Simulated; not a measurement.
# By hand: formation energy of MgB3 (P6/mmm) from the elements

Consider the formation energy of MgB3 (P6/mmm) from the elements. Reaction: 3 B (R-3m) + Mg (hcp) → MgB3 (P6/mmm). A negative value means that the right-hand side lies lower. The value is per atom of the solid.

MgB3 (P6/mmm), 4 atoms in the cell; this is a structure built by hand that this text hasn't matched to a measured one. Conventional cell: a = b = 3.481 Å, c = 3.614 Å, α = β = 90.00°, γ = 120.00°.

The program with PAW potentials; structures come from PBE relaxations, nuclei static, no net charge. The program runs with its default PAW set. Other levels take these structures. The lattices are those relaxed with PBE, so at other levels the solids can be strained, which adds to the spread. A dispersion term (D3(BJ), or D4 for r2SCAN) was computed beside these levels and is taken off wherever the name lacks it.

Total energies of the cells in eV, at zero smearing width. They compare only within one column; the weights balance every element.

```json
[
 {"cell": "MgB3 (P6/mmm)", "atoms": "4", "weight": "+4", "r2SCAN": "-2395.39263", "PBE+D3(BJ)": "-2391.78588"},
 {"cell": "B (R-3m)", "atoms": "12", "weight": "−1", "r2SCAN": "-1878.64446", "PBE+D3(BJ)": "-1873.43449"},
 {"cell": "Mg (hcp)", "atoms": "2", "weight": "−2", "r2SCAN": "-3852.81142", "PBE+D3(BJ)": "-3848.17274"}
]
```

r2SCAN: 4 × (-2395.39263) − (-1878.64446) − 2 × (-3852.81142) = 2.697 eV; dividing by 16 atoms gives 0.17 eV/atom.

PBE+D3(BJ): 4 × (-2391.78588) − (-1873.43449) − 2 × (-3848.17274) = 2.636 eV; dividing by 16 atoms gives 0.16 eV/atom.

What follows from the r2SCAN value: A formula unit of MgB3 has 4 atoms, so it forms with 0.1685 × 4 = 0.674 eV, or 65.0 kJ/mol at 96.485 kJ/mol per eV.
